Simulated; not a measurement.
A periodic model of amorphous Zr20O42Ti:

```
CELL_PARAMETERS angstrom
      9.38450     0.03111     0.17584
      0.03111     9.35896     0.03709
      0.17584     0.03709     9.11948
ATOMIC_POSITIONS crystal
  Zr 0.58358 0.88679 0.91137
  Zr 0.01523 0.44310 0.92236
  Zr 0.15008 0.67472 0.25660
  Zr 0.23198 0.00881 0.06625
  Zr 0.86492 0.11742 0.92923
  Zr 0.65497 0.60551 0.66260
  Zr 0.46224 0.24634 0.81064
  Zr 0.22284 0.51288 0.58060
  Zr 0.39145 0.17193 0.43813
  Zr 0.99519 0.09120 0.31680
  Zr 0.26983 0.34483 0.14493
  Zr 0.32263 0.64370 0.92644
  Zr 0.72540 0.26242 0.55838
  Zr 0.49868 0.51562 0.34848
  Zr 0.88409 0.48591 0.31773
  Zr 0.66511 0.46339 0.99723
  Zr 0.69443 0.87730 0.30023
  Zr 0.91708 0.79591 0.02786
  Zr 0.41861 0.82242 0.53907
  Zr 0.14841 0.11025 0.69178
  O  0.61082 0.09739 0.91422
  O  0.12019 0.69907 0.01739
  O  0.13334 0.90068 0.24390
  O  0.56826 0.82468 0.69370
  O  0.30077 0.11496 0.87386
  O  0.05327 0.91905 0.64463
  O  0.06118 0.55547 0.42858
  O  0.54784 0.15737 0.62404
  O  0.83016 0.72263 0.62375
  O  0.84757 0.00287 0.14757
  O  0.24364 0.43495 0.93129
  O  0.87109 0.26689 0.36718
  O  0.32389 0.00424 0.59003
  O  0.80713 0.89798 0.85580
  O  0.68281 0.50783 0.21274
  O  0.76501 0.47640 0.51066
  O  0.06075 0.50209 0.71966
  O  0.84987 0.59755 0.94069
  O  0.30171 0.68698 0.41664
  O  0.46818 0.53193 0.57315
  O  0.84214 0.12486 0.69037
  O  0.03282 0.23847 0.83882
  O  0.82778 0.31968 0.01004
  O  0.60202 0.71068 0.41744
  O  0.65647 0.38617 0.76068
  O  0.13433 0.15474 0.46712
  O  0.51477 0.97359 0.37685
  O  0.06457 0.46402 0.16451
  O  0.90841 0.70817 0.24088
  O  0.37748 0.85128 0.99675
  O  0.29012 0.68716 0.71443
  O  0.29959 0.29650 0.64572
  O  0.83033 0.97524 0.44049
  O  0.04846 0.97549 0.94577
  O  0.56446 0.30460 0.39387
  O  0.34969 0.14280 0.20525
  O  0.66929 0.80536 0.09449
  O  0.30714 0.38466 0.36509
  O  0.48323 0.34725 0.02035
  O  0.34973 0.57317 0.16274
  O  0.54998 0.62581 0.88501
  O  0.09771 0.18688 0.14057
  Ti 0.86793 0.90849 0.63978
```

Methods: PBE, scalar-relativistic without spin-orbit coupling; r2SCAN, scalar-relativistic without spin-orbit coupling; HSE06, scalar-relativistic without spin-orbit coupling. Neutral PBE cell, which sets geometry, pressure and energy: sampling: a 2×2×2 Γ-centred mesh; Fermi-Dirac width 0.02 eV; no spin polarisation. Exact exchange is cut at the faces of this 9 Å cell, which leaves hybrid gaps a finite-size error.

It comes from a melt-quench run on a machine-learned potential (CHGNet), relaxed afterwards by DFT. O atoms were pushed apart during the dynamics, to hinder bonds among them. The hot cell started wider than the set density and was brought back towards it in steps. It is the lowest in DFT energy of 2 quenches. It is a model cell: composition and starting density were chosen by hand, and all elements were melted together. No dispersion term was used. Cooling ran many orders faster than in experiment, which tends to leave more defects and strain. One small periodic cell is one sample of the glass; other quenches scatter about these values. Volume and shape were free in the relaxation.

Question: Give the pressure, the energy against reference phases and the spacing of the highest filled and lowest empty levels.

Answer: 
```json
{
  "Pressure on a 2×2×2 Γ-centred mesh": "-0.02 GPa",
  "Largest force and stress component on that mesh (the relaxation ran on the zone centre alone)": "0.17 eV/Å and 0.1 GPa",
  "Energy relative to monoclinic ZrO2 + anatase TiO2 (lowest mix at this level among the phases computed, not always the ambient ones)": "0.155 eV/atom",
  "Gap on a 2×2×2 Γ-centred mesh (PBE)": "3.42 eV",
  "Gap at the zone centre (PBE)": "3.48 eV",
  "Gap at the zone centre (r2SCAN)": "3.93 eV",
  "Gap at the zone centre (HSE06)": "5.00 eV",
  "Distance between the nearest levels spread over more than a fifth of the atoms or a third of the atoms of their main element (six at least) (PBE, zone centre)": "3.48 eV"
}
```

Question: At PBE and the zone centre, how localised are the states just below and above the Fermi level (participation number: the atoms over which a state spreads)?

Answer: The highest filled state is spread over 15.3 atoms' worth, largest on O42, with weights by element (charge in smoothed Voronoi cells) O 0.95, Zr 0.05, Ti 0.00. The lowest empty state is spread over 17.8 atoms' worth, largest on Zr11, with weights by element (charge in smoothed Voronoi cells) Zr 0.64, O 0.35, Ti 0.01.

Bonds are counted up to Zr-Zr 3.41 Å, Zr-O 2.62 Å, Zr-Ti 3.27 Å, O-O 1.58 Å, O-Ti 2.49 Å, Ti-Ti 3.12 Å. Two cations that share two anions don't count as bonded, nor two that share one unless they lie closer than Zr-Zr 3.32 Å, Zr-Ti 3.18 Å, Ti-Ti 3.04 Å.

Added carriers, by PBE, scalar-relativistic without spin-orbit coupling on the zone centre alone. Charged cells keep the cell fixed and stand in a uniform background, with no image correction, at a width of 0.01 eV; where the count is odd the moment is locked at 1 μB, unless the neutral cell bore moments. Each starts from the undistorted neutral geometry alone. PBE's self-interaction favours spread-out carriers, so it can miss traps that a hybrid finds.

Question: What happens at PBE when the cell takes an extra electron and the atoms relax?

Answer: Relaxation lowers the charged cell by 0.15 eV. The largest moves are O25 0.21 Å, O56 0.12 Å, O33 0.10 Å, O47 0.08 Å. The level that holds the added charge spreads over 11.6 atoms' worth, most on Zr11 (weight 0.23): a partly localised carrier. No bond crosses its cut-off with a change of over 0.15 Å (metal-metal contacts aside). Made neutral again at that geometry, the cell lies +0.34 eV from the neutral start.

Question: What happens at PBE when the cell takes a hole and the atoms relax?

Answer: Relaxation lowers the charged cell by 0.11 eV. The largest moves are O37 0.19 Å, O41 0.14 Å, O42 0.12 Å, O51 0.10 Å. The level that was emptied spreads over 10.1 atoms' worth, most on O42 (weight 0.21): a partly localised carrier. No bond crosses its cut-off with a change of over 0.15 Å (metal-metal contacts aside). Made neutral again at that geometry, the cell lies +0.21 eV from the neutral start.
